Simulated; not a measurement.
A run: Si with a change (x(Ge) = 0.5, 8 atoms, Amm2); the program, PBE, PAW, cutoff 420 eV, no SOC.

Input:

Input:
```yaml
crystal:
  lattice:
    - [3.9623236172, 0, 0]
    - [0, 3.9612937808, 5.6004143329]
    - [0, -3.9612937808, 5.6004143329]
  atoms:
    - { symbol: Ge, position: [0, 0.7533629845, 0.7533629845] }
    - { symbol: Ge, position: [0.5, 0.7517524748, 0.2449655344] }
    - { symbol: Ge, position: [0.5, 0.2449655344, 0.7517524748] }
    - { symbol: Si, position: [0, 0.2499333142, 0.2499333142] }
    - { symbol: Ge, position: [0.5, 0.6248576857, 0.6248576857] }
    - { symbol: Si, position: [0, 0.6203505244, 0.1267414144] }
    - { symbol: Si, position: [0, 0.1267414144, 0.6203505244] }
    - { symbol: Si, position: [0.5, 0.1280360676, 0.1280360676] }
basis: { ecutwfc: 420, ecutrho_ratio: 4, xc_grid: 2, fft_grid_basis: typed }
kpoints: { mp_grid: { grid: [8, 5, 5] } }
hamiltonian:
  xc: pbe
  dispersion: none
  pseudopotentials: { kind: paw }
scf: { occupations: { method: fermi_dirac, width: 0.05 }, convergence: { dr2_threshold: 0.0000000008 } }
output: { forces: true, stress: true }
checkpoint: { write: state.ck, write_every: 1000 }
```

Output (explanatory and most iteration lines left out):

```
Pseudopotential: Ge, paw, valence charge 14
Pseudopotential: Si, paw, valence charge 4
Crystal: 8 atoms, lattice volume = 175.807 Å³
Basis set: ecut = 420 eV, 3439 PW (Γ), exchange–correlation on 54×96×96 points (8 copies of the dense FFT grid, shifted against one another)
Bands: 44, of which v1, the nominal top of the filled ones, is band 36 counted from 1 (35 counted from 0)
Symmetry: 4 space group operations
Space group: Amm2 (ITA 38), of the structure as read, at distance tolerance 5.6e-5 Å
k-points: 45 of 200 (time reversal used)
Functional: x = pbe(κ = 0.804, μ = 0.2195149727645171), c = pbe(β = 0.06672455060314922)
SCF iter   1: F=—  HF=-19722.996459 eV  |F-HF|=—  |Δ(HF+E_count)|=         —  Δρ=1.43e-3  dr2=4.80e-3  ethr=1.77e-3  ⟨swp⟩=6.9  Hψ=8033  notcnv=0  defer=1
SCF iter   2: F=—  HF=-19722.994733 eV  |F-HF|=—  |Δ(HF+E_count)|=   1.73e-3  Δρ=9.52e-4  dr2=1.63e-3  ethr=6.67e-6  ⟨swp⟩=2.0  Hψ=3962  notcnv=0  defer=2
SCF 1 converged in 9 iterations: F = -19722.994569 eV  dr2 = 2.04e-10
SCF converged after 9 iterations
Free energy (F): -19722.994569 eV
Internal energy: -19722.994436 eV  (E = F + TS)
E sigma→0 (E₀):  -19722.994502 eV
Entropy (-TS):   -0.000134 eV (-0.017 meV/atom)
Fermi energy:    7.419005 eV
--- Forces (eV/Å), atoms counted from 1 ---
  atom   1  Ge     0.00000000     0.00000000    -0.00114447
  atom   2  Ge     0.00000000    -0.00009673    -0.00109204
  atom   3  Ge     0.00000000     0.00009673    -0.00109204
  atom   4  Si     0.00000000     0.00000000    -0.00159381
  atom   5  Ge     0.00000000     0.00000000     0.00071330
  atom   6  Si     0.00000000     0.00022283     0.00140026
  atom   7  Si     0.00000000    -0.00022283     0.00140026
  atom   8  Si     0.00000000     0.00000000     0.00140843
--- Stress (GPa, compression-positive) ---
       -0.002215       0.000000       0.000000
        0.000000       0.007890       0.000000
        0.000000       0.000000       0.002503
  P = ⅓ Tr σ = 0.0027 GPa (0.027 kbar)
```

Each cell is one ordered arrangement of few atoms, which overstates ordering effects compared with a random alloy. Stability against distortions was not tested. The cell was made from Si by this change: x(Ge) = 0.5, 8 atoms, Amm2.
